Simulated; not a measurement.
A 49-atom cell of H interstitial in hcp Os, charge 0, off equilibrium (a step of a relaxation). Calculation: PBE, PAW (plane waves to 420 eV). 4×4×4 shifted k-points, no spin polarisation. The relaxation began from host sites. No random moves were made, so the site's symmetry is held. Other starts of this defect can end lower.

```
49
Lattice="8.263 0.000 0.000 0.000 9.541 0.000 0.000 0.000 8.693" Properties=species:S:1:pos:R:3 pbc="T T T"
Os    -0.013     1.596     1.074
Os    -0.019     3.195     3.254
Os     1.273     0.734     3.223
Os     1.366     3.988     1.074
Os    -0.015     1.591     5.446
Os    -0.003     3.183     7.604
Os     1.365     0.786     7.624
Os     1.369     3.993     5.444
Os    -0.004     6.359     1.082
Os    -0.011     7.932     3.259
Os     1.365     5.584     3.259
Os     1.372     8.727     1.075
Os    -0.003     6.358     5.435
Os    -0.003     7.945     7.606
Os     1.373     5.572     7.606
Os     1.367     8.728     5.444
Os     2.754     1.591     1.062
Os     2.754     3.303     3.224
Os     4.235     0.734     3.223
Os     4.143     3.988     1.074
Os     2.754     1.591     5.559
Os     2.754     3.195     7.623
Os     4.143     0.786     7.624
Os     4.140     3.993     5.444
Os     2.754     6.356     1.082
Os     2.754     7.927     3.255
Os     4.144     5.584     3.259
Os     4.137     8.727     1.075
Os     2.754     6.358     5.434
Os     2.754     7.947     7.604
Os     4.135     5.572     7.606
Os     4.142     8.728     5.444
Os     5.521     1.596     1.074
Os     5.528     3.195     3.254
Os     6.886     0.794     3.260
Os     6.886     3.981     1.079
Os     5.524     1.591     5.446
Os     5.511     3.183     7.604
Os     6.886     0.793     7.609
Os     6.886     3.979     5.434
Os     5.512     6.359     1.082
Os     5.519     7.932     3.259
Os     6.886     5.568     3.258
Os     6.886     8.743     1.084
Os     5.511     6.358     5.435
Os     5.512     7.945     7.606
Os     6.886     5.568     7.604
Os     6.886     8.742     5.434
H      2.754     1.591     3.772
```

Which atoms (counted from 1) feel the largest forces, and how much energy is released by the end of this relaxation?


```csv
atom,Fx,Fy,Fz,size (eV/Å)
Os21,0.00,-0.03,-1.00,1.00
Os3,0.76,0.38,0.17,0.86
Os19,-0.76,0.38,0.17,0.86
Os17,0.00,-0.01,0.79,0.79
Os18,0.00,-0.77,0.17,0.79
```
Relaxation lowers the energy by 0.13 eV.
